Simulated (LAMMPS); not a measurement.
An MD run on a free film of Si (diamond structure), 20 Å thick, normal along [111] of the conventional cell, 768 atoms, heated at 2.5e+12 K/s.

Level of theory: classical MD, pair style meam/spline, file Si_2.meam.spline; code LAMMPS.

```yaml
melting_temperature_on_heating: about 2000 K (steps of 51 K)
largest_step_of_potential_energy_beyond_the_harmonic_rise: 0.25 eV/atom
first temperature step at which 5 % of the atoms have moved over 2 Å: 1923 K
energy above the crystal at 0 K: 0.134 eV/atom
cost: roughly 2.4 core-hours
```

Potential: file Si_2.meam.spline of the LAMMPS distribution; its header cites Du, Lenosky, Hennig, Goedecker, Wilkins, Phys Stat Sol, 248, 2050 (2011).

```csv
T (K),"share of atoms, solid-like share","share of atoms, share moved over 2 Å"
506.1,0.994,0.000
556.7,0.991,0.000
607.3,0.990,0.000
657.9,0.990,0.000
708.5,0.984,0.000
809.8,0.982,0.000
860.4,0.970,0.000
911.0,0.975,0.000
961.6,0.968,0.000
1012,0.944,0.000
1063,0.953,0.000
1113,0.938,0.000
1164,0.939,0.000
1215,0.929,0.000
1265,0.932,0.000
1366,0.884,0.000
1417,0.874,0.000
1468,0.869,0.003
1518,0.874,0.000
1569,0.837,0.000
1620,0.834,0.000
1670,0.795,0.001
1721,0.790,0.001
1771,0.795,0.001
1822,0.734,0.005
1923,0.556,0.132
1974,0.384,0.260
2024,0.018,0.983
2075,0.007,0.988
2126,0.005,0.991
```

```csv
T (K),potential energy (eV/atom)
506.1,-4.4268
556.7,-4.4203
607.3,-4.4125
657.9,-4.4054
708.5,-4.3985
759.1,-4.3918
809.8,-4.3850
860.4,-4.3777
911.0,-4.3714
961.6,-4.3643
1012,-4.3568
1063,-4.3510
1113,-4.3426
1164,-4.3352
1215,-4.3276
1265,-4.3207
1316,-4.3142
1366,-4.3051
1417,-4.2968
1468,-4.2911
1518,-4.2841
1569,-4.2743
1620,-4.2667
1670,-4.2589
1721,-4.2475
1771,-4.2368
1822,-4.2277
1873,-4.2147
1923,-4.1679
1974,-4.1001
2024,-3.8396
2075,-3.7738
2126,-3.7658
```
